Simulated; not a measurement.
Consider this model of amorphous Si₁₀₀. The frame is taken from the quench, at a set temperature of 300 K (mean kinetic temperature of the stretch 310 K), run with the CHGNet potential and a short-range wall. The volume is set by the preparation, not predicted. It is a model cell: composition and starting density were chosen by hand, and all elements were melted together. Levels lie close to the Fermi energy in this frame, and no moments were tried. The stretch lasted under a few ps.

```xyz
100
Lattice="12.5595 0.0000 0.0000 0.0000 12.5595 0.0000 0.0000 0.0000 12.5595" Properties=species:S:1:pos:R:3 pbc="T T T"
Si     8.8440     7.5310     3.5677
Si    12.2694     7.7575     2.3125
Si    11.1888    11.5646    10.4606
Si     4.2918     1.2674     8.6362
Si     3.1344     1.8129     0.2989
Si     8.0911     2.8937     4.8376
Si     0.1855     5.8388     9.4966
Si     1.0606     8.8467     8.1393
Si     0.1122     8.3023     4.6881
Si     5.6873     4.6945    10.0566
Si     9.0535     5.8504    12.3413
Si     8.6110     9.3643     0.1282
Si    10.0520     6.7208     1.7324
Si    11.0695     1.5401     1.0200
Si    11.3651     3.0175     9.3155
Si    11.5819     0.7018     8.6391
Si     2.0550     3.2563    11.3599
Si     6.4050    12.3595     1.1134
Si    11.5483     7.5666     7.9539
Si     6.8420     0.9648     4.6462
Si    10.6233     5.6921    10.5707
Si     5.5323    12.4501     9.9209
Si     3.2284     2.1195     4.7316
Si     2.6750    10.9390    10.3959
Si     4.5763     9.2038     7.2409
Si     6.1708     7.0829    10.1166
Si     0.8456     3.3891     7.9798
Si     0.2115     6.9697    11.5951
Si     5.8502     6.0237     4.7560
Si     2.2932     6.9493     9.7260
Si     2.8301     3.0617     9.0894
Si     3.6702    10.9527     6.0767
Si     9.5208     0.6455     7.4260
Si     7.8797     8.7637     6.8855
Si     8.0835     7.2019     8.6020
Si     4.1783     8.5179     0.7412
Si     8.0002     1.8334     8.9431
Si     9.5552    11.7575     3.2663
Si     4.6592    10.0968     9.5281
Si     7.1413     6.0403     2.7893
Si     7.9339    11.3966     5.0039
Si     8.9931     2.4917     1.3033
Si     9.1886     3.6748     9.6014
Si     4.1262     4.0445     5.7855
Si     7.4046     7.5235    12.0344
Si     3.4191     9.9773     2.4359
Si    10.4804    11.7516     0.2074
Si     2.1136     2.6243     2.3992
Si     5.8694     6.9425     1.0966
Si    10.0292     8.2496     9.5572
Si     0.1145     5.6901     7.0908
Si     8.6078     5.0511     7.7661
Si     7.9000    12.3247    10.1656
Si     8.2501    11.5271    12.4007
Si     5.2030     1.0903    11.9750
Si     0.6792     5.8305     1.1207
Si     1.6104    10.8820     1.2504
Si    10.9044     6.7793     4.7047
Si    10.1076     2.5474     5.8974
Si    11.9790    10.0734     1.0948
Si     8.6144     4.0948     2.9124
Si     3.5658     5.0181    11.0461
Si     2.7642    12.0237     8.2365
Si    12.4595     2.9133    11.4762
Si     5.0955    11.4951     2.8033
Si     1.4842     9.0485    12.2203
Si     7.8910     0.8477     2.4766
Si     6.0111     3.3322    12.1160
Si     3.5703     5.7403     4.1520
Si     6.8684     4.3186     6.4655
Si     3.6558     5.2018     8.0281
Si     5.9648     2.8981     8.2809
Si     2.0473    12.3953    12.1022
Si    10.3496     8.7936     6.2381
Si     0.6548    12.3190     7.4283
Si    11.5020    11.8506     4.7535
Si     1.2876     1.6857     6.1267
Si     2.6533     4.8569     2.1077
Si    10.9967     8.7781    11.7731
Si     2.6190     9.6343     4.6237
Si     6.0666     8.3061     5.4088
Si     8.8617     9.6150     2.5021
Si     4.4849     5.0049     0.6741
Si     9.1968    10.7999     6.8755
Si     0.5159    10.0379    10.2179
Si    11.0238     4.8040     2.7904
Si     6.5415     9.7889     3.6633
Si    12.3561     0.5342    11.7423
Si     9.3152    10.5181     9.2442
Si    10.5422     4.8486     6.2105
Si    11.8743     1.6300     4.7933
Si     8.2345     3.7735    12.0301
Si     0.4179    10.5006     3.4882
Si    12.3390     2.6089     2.7205
Si     2.9063     7.4645     7.4288
Si     4.5608     0.1435     4.7140
Si     4.2567     8.2479    10.8937
Si    11.4678     4.5251     0.2599
Si    12.2809    10.2430     6.4143
Si     2.1302     7.2772     5.2383
```

Calculation: PBE, scalar-relativistic without spin-orbit coupling (plane waves to 420 eV, PAW). Sampling: one k-point at (1/4, 1/4, 1/4); Fermi-Dirac width 0.05 eV; no spin polarisation. One k-point is coarse where levels lie close to the Fermi energy, as here: forces can move by some tenths of an eV/Å on a denser mesh.

Task: What static pressure (without the ions' kinetic part) does the frame have on this sampling and cutoff?

Result: 0.42 GPa

Task: List the forces that the calculation returns.

Result: 
| atom | Fx | Fy | Fz |
|---|---|---|---|
| Si1 | 0.33 | -0.23 | 0.33 |
| Si2 | -0.26 | -0.03 | -0.88 |
| Si3 | 0.12 | -0.64 | -1.48 |
| Si4 | -0.82 | 0.61 | -1.09 |
| Si5 | -0.62 | -0.45 | -0.02 |
| Si6 | -0.88 | 0.66 | 0.84 |
| Si7 | -0.07 | -0.51 | 0.02 |
| Si8 | -0.95 | 0.44 | 0.15 |
| Si9 | 0.09 | 0.51 | -0.54 |
| Si10 | -0.32 | -0.39 | -0.66 |
| Si11 | 0.12 | 1.33 | 0.18 |
| Si12 | 1.09 | -1.16 | 0.25 |
| Si13 | 0.70 | 0.28 | -0.28 |
| Si14 | 0.58 | -0.39 | 0.00 |
| Si15 | 1.85 | -0.77 | 0.07 |
| Si16 | -1.39 | 0.29 | 0.94 |
| Si17 | 1.87 | 0.04 | -0.41 |
| Si18 | -0.39 | 0.22 | -1.15 |
| Si19 | 0.73 | 0.61 | 0.03 |
| Si20 | 0.07 | -0.81 | 0.24 |
| Si21 | -0.14 | 0.13 | 0.40 |
| Si22 | 0.52 | -1.52 | 1.10 |
| Si23 | -0.86 | -0.55 | -0.64 |
| Si24 | -0.44 | 0.40 | -0.17 |
| Si25 | 0.64 | -0.63 | -0.07 |
| Si26 | 0.43 | -0.53 | -0.65 |
| Si27 | -0.83 | -0.14 | -0.95 |
| Si28 | 0.29 | 0.51 | 1.13 |
| Si29 | 0.10 | -0.32 | 0.41 |
| Si30 | 0.85 | -0.27 | 1.29 |
| Si31 | -0.27 | 0.35 | 0.48 |
| Si32 | 0.09 | 1.50 | 1.33 |
| Si33 | 0.13 | 1.01 | -0.22 |
| Si34 | 0.11 | -0.24 | -0.10 |
| Si35 | -0.27 | 0.13 | 0.33 |
| Si36 | -0.48 | -0.16 | -0.36 |
| Si37 | 0.21 | -1.35 | -0.30 |
| Si38 | 0.18 | -0.14 | 0.05 |
| Si39 | 0.66 | 0.42 | 0.20 |
| Si40 | 0.59 | -0.27 | 1.04 |
| Si41 | -0.52 | 0.23 | -0.56 |
| Si42 | -0.17 | 0.30 | -0.86 |
| Si43 | -0.30 | 0.66 | 0.91 |
| Si44 | -0.32 | 0.63 | 0.30 |
| Si45 | -0.14 | -0.67 | -0.05 |
| Si46 | -0.07 | -0.29 | -0.68 |
| Si47 | 0.90 | 0.58 | 1.34 |
| Si48 | 1.00 | -0.55 | 0.72 |
| Si49 | -0.54 | -0.39 | -0.11 |
| Si50 | -0.42 | -0.22 | 0.74 |
| Si51 | 0.01 | -0.92 | -0.80 |
| Si52 | 0.85 | 1.00 | -0.01 |
| Si53 | -0.02 | -0.26 | -0.04 |
| Si54 | -1.89 | 1.23 | -0.53 |
| Si55 | 0.72 | 0.05 | 1.00 |
| Si56 | 0.10 | 0.40 | 0.25 |
| Si57 | 0.33 | 0.26 | -0.15 |
| Si58 | -1.16 | -0.74 | -0.15 |
| Si59 | -0.19 | -0.56 | 0.43 |
| Si60 | -0.26 | -1.06 | 0.35 |
| Si61 | 0.28 | 0.71 | 0.16 |
| Si62 | -0.41 | 1.20 | -0.32 |
| Si63 | 0.42 | -0.30 | -0.78 |
| Si64 | -2.00 | -0.53 | -0.70 |
| Si65 | -0.05 | -0.59 | -0.15 |
| Si66 | 0.48 | -0.61 | -0.18 |
| Si67 | 0.10 | -0.52 | 0.62 |
| Si68 | -1.03 | 0.39 | 0.04 |
| Si69 | -0.49 | -0.17 | 0.26 |
| Si70 | -0.73 | -0.64 | -1.24 |
| Si71 | 0.54 | -0.85 | 0.08 |
| Si72 | 0.61 | 0.69 | -0.25 |
| Si73 | -0.24 | 0.60 | 0.62 |
| Si74 | -0.26 | -0.68 | -0.23 |
| Si75 | 0.26 | -0.05 | -0.88 |
| Si76 | -0.35 | 0.18 | -0.54 |
| Si77 | -0.56 | 0.61 | 0.13 |
| Si78 | 0.28 | 0.45 | 0.15 |
| Si79 | -0.35 | -0.26 | -0.07 |
| Si80 | -1.08 | -0.98 | -0.87 |
| Si81 | -0.08 | 0.10 | 0.85 |
| Si82 | -0.99 | 0.10 | 0.10 |
| Si83 | 1.05 | 0.01 | -0.53 |
| Si84 | -0.23 | 0.57 | 0.23 |
| Si85 | -0.14 | -0.24 | -0.18 |
| Si86 | 0.19 | -0.57 | 0.13 |
| Si87 | 0.87 | 0.79 | -0.09 |
| Si88 | 0.97 | 0.89 | 0.14 |
| Si89 | -0.34 | 0.72 | 0.04 |
| Si90 | -0.03 | 0.66 | 0.81 |
| Si91 | 0.80 | -0.42 | -0.17 |
| Si92 | 0.57 | -0.85 | -0.35 |
| Si93 | 0.29 | -0.39 | 0.35 |
| Si94 | -0.54 | 0.18 | -0.18 |
| Si95 | 0.28 | 0.58 | -0.04 |
| Si96 | 0.46 | 0.84 | 0.22 |
| Si97 | -0.28 | -0.15 | -0.02 |
| Si98 | -0.33 | 0.25 | 0.25 |
| Si99 | 0.48 | 0.23 | -0.10 |
| Si100 | 0.29 | 0.43 | -0.30 |
(forces in eV/Å)
